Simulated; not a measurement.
SiO2 (P4₁2₁2, No. 92): cohesive energy by level of theory

No measured value is used here.

```
level (code)           value (eV/atom)  cell (Å³/atom)
---------------------  ---------------  --------------
LDA                      7.42           14.00
PBE                      6.39           15.30
PBEsol                   6.76           14.79
PBE-D3(BJ)                [?]           13.87
r²SCAN                    [?]           14.29
r²SCAN+rVV10             6.55           13.48
```

**Question.** Some entries are withheld; supply them.

**Answer.** 
- PBE-D3(BJ), value (eV/atom): 6.51
- r²SCAN, value (eV/atom): 6.47

Each level is taken at its own relaxed cell. Cutoffs differ between the levels. The program's density-functional and Hartree–Fock values are scalar-relativistic unless marked +SOC, with PAW data made under PBE.
